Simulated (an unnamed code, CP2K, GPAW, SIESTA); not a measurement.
## Code comparison for FeAs2 (P1, 6 atoms in the cell)

Band-structure calculation.

```xyz
6
Lattice="5.2461 0.0000 0.0000 0.0000 5.9602 0.0000 0.0000 0.0000 2.8739" Properties=species:S:1:pos:R:3 pbc="T T T"
Fe     0.0251    -0.0286     0.0082
Fe     2.5391     2.9786     1.4290
As     0.9771     2.1625    -0.0473
As     4.3377     3.8138     0.0118
As     3.5380     0.8720     1.4178
As     1.6981     5.1023     1.4913
```

Shared settings, as the unnamed code writes them: kpoints.mp_grid.grid = 3 3 5; scf.occupations.method = fermi_dirac; scf.occupations.width = 0.01 eV. Potentials and cutoffs stand in the table.

| code | model | gap along the path (eV) | smallest direct gap (eV) | cutoff |
|---|---|---|---|---|
| GPAW | LDA (Perdew-Wang 92), GPAW PAW datasets LDA (gpaw-data 1.0.1) | 0.25 | 0.48 | 850 eV |
| CP2K | LDA (Pade form), GPW, DZVP-MOLOPT-SR-GTH basis, GTH-PADE potentials (GTH_POTENTIALS) | 0.25 | 0.50 | grid 600 Ry |
| unnamed code | LDA (PW92), default PAW files made with PBE | 0.23 | 0.49 | 420 eV |
| SIESTA | LDA PW92, numerical atomic orbitals DZP, PseudoDojo LDA standard norm-conserving potentials (rewritten from UPF to PSML) | 0.19 | 0.46 | grid 350 Ry |

The spread over the programs that give each value: gap along the path within 0.06 eV; smallest direct gap within 0.04 eV.

CP2K and SIESTA use small atom-centred bases, whose incompleteness enters pressures, forces and empty levels differently from a plane-wave cutoff.

The starting cell comes from a database of computed structures (which also holds hypothetical and non-ambient phases and stackings), without a prior relaxation at this level. Its atoms were displaced at random from the sites of space group no. 58.

Left out of this page: Quantum ESPRESSO (not drawn, or without a comparable value).

Keys are those of the unnamed code.
